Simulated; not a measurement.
Structures of equal composition on the (111) surface of fcc Ni, ferromagnetic: a layer of Mn in place of the second plane; a layer of Mn in place of the third plane. The slabs share one bottom face, and each structure is named by its start. These are constructed structures in small cells; real faces may alloy, dewet or reconstruct in larger ones, and not all known structures of the face are among them. Slabs of about 10 Å with all that they carry, Fermi-Dirac smearing of 0.1 eV. Bottom of the slabs: a bare face, its two planes held. Relaxed from the named starts with such symmetry as they have, on meshes of like density; energies extrapolated to zero smearing; no spin-orbit coupling, no U. Spin-polarised runs, if any, are marked in brackets, and their order is one that fits the cell; the others ran without spin. Here all site moments are parallel, with only 1.6 μB on Mn in the second plane and 0.9 μB in the third; antiferromagnetic order within the Mn layer needs a larger cell, was not tried and could lie lower and change the energy difference. Where a second, spin-polarised start was run, the lower counts.

Calculation: PBE (plane waves to 420 eV, PAW).

**Question.** Order them by energy per 1x1 cell (lowest first) at the level PBE.

**Answer.** a layer of Mn in place of the second plane (0.000 eV [spin, 4.5 μB a cell]), a layer of Mn in place of the third plane (0.099 eV [spin, 3.5 μB a cell])
